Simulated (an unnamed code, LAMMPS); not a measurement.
**Ladder of methods for the lattice parameter c of α-quartz-type GeO2 (metastable phase)**

Reference value: 5.652 Å (measured, temperature not stated, not corrected to a static lattice; as tabulated in Saito and Ono (2011), arXiv:1008.4998).

Task: What do ionic model pedone2006, PBE, PBE-D3(BJ), r²SCAN-D4, HSE06 give, and how far is each from the reference?

Result: 
| level (code) | value (Å) | difference (%) |
|---|---|---|
| ionic model pedone2006 (rigid ions, LAMMPS) | 5.955 | +5.36 |
| PBE (unnamed code) | 5.769 | +2.07 |
| PBE-D3(BJ) (unnamed code) | 5.720 | +1.20 |
| r²SCAN-D4 (unnamed code) | 5.656 | +0.07 |
| HSE06 (unnamed code) | 5.700 | +0.85 |

Leaving aside ionic model pedone2006, which can be fitted to such values or carry a doubt: The reference's temperature isn't stated, so close values are not ranked against it. Off by more than 1.75 % (a bound picked here): PBE (+2.07 %).

The reference has no zero-point or thermal correction, while the calculations are for a static lattice, so the differences are not the levels' errors alone. A static lattice is as a rule a little smaller than the measured one.  Cutoffs and k meshes differ between the levels. The unnamed code's density-functional and Hartree–Fock values are scalar-relativistic unless marked +SOC, with PAW data made under PBE.

Empirical potentials (ionic model pedone2006) are fitted to chosen data, which need not cover the solid at hand: agreement can be built in, and what lay outside the fit can be far off.

Differences are worked out from the printed values.

The unnamed code is a first-principles code.
